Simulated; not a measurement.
Base system: PbTiO3 in the cubic perovskite structure (space group Pm-3m, No. 221; a = 3.9665 Å).

(Cell as relaxed with PBE.)

Levels (PAW, earlier PAW set): PBE (420 eV, scalar-relativistic without spin-orbit coupling); r2SCAN (500 eV, no spin-orbit coupling).

Each level relaxes its own structure.

```json
[
 {"base": "volume per atom", "PBE": "12.48 Å³", "r2SCAN": "12.19 Å³"},
 {"base": "lattice parameter a", "PBE": "3.967 Å", "r2SCAN": "3.936 Å"},
 {"base": "band gap", "PBE": "1.66 eV", "r2SCAN": "1.93 eV"}
]
```

The change: a hydrostatic pressure of 1.8 GPa.

```json
[
 {"quantity": "lattice parameter a", "PBE": "3.953 Å", "r2SCAN": "(withheld)"},
 {"quantity": "band gap", "PBE": "1.65 eV", "r2SCAN": "(withheld)"}
]
```

**Question.** Given the PBE results, estimate those of r2SCAN.

**Answer.** 
- lattice parameter a, r2SCAN: 3.924 Å
- band gap, r2SCAN: 1.92 eV

PBE's lattice parameter a lies 0.0296 Å above r2SCAN's (0.8 %); PBE's band gap lies 0.27 eV below r2SCAN's. Neither level is exact; r2SCAN is the comparison here, not a measurement.

With Pb present, leaving out spin-orbit coupling can change the band edges. Load acts through the strain it causes; cell and atoms are relaxed under it. Stability against distortions was not tested. The final runs are not spin-polarised. Many cubic perovskites are stable only at high temperature; tilts and polar distortions were not tested. This is not the structure that PbTiO3 has at room temperature and ambient pressure.
